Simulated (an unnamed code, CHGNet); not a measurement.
**HgO (P3₂21, No. 154, 6 atoms in the cell; start mp-1077107; a measured phase of this formula has another space group): properties by level of theory**

| level (code) | lattice constant a (Å) | lattice parameter c (Å) |
|---|---|---|
| CHGNet 0.3.0 | 3.726 | 9.021 |
| LDA (unnamed code) | 3.522 | ___ |
| PBE (unnamed code) | 3.810 | 9.012 |
| PBE-D3(BJ) (unnamed code) | 3.662 | ___ |

Some entries are withheld; supply them.


- LDA (unnamed code), lattice parameter c (Å): 8.618
- PBE-D3(BJ) (unnamed code), lattice parameter c (Å): 8.842

Caveats: the relaxation could not lower the start's symmetry, so the cell can be a saddle point above a distorted one (CHGNet 0.3.0, PBE, PBE-D3(BJ)). The unnamed code's density-functional and Hartree–Fock values are scalar-relativistic unless marked +SOC, with PAW data made under PBE.

Static lattice: no zero-point or thermal effects.

A start named mp-… is a Materials Project structure, which need not be a measured phase.
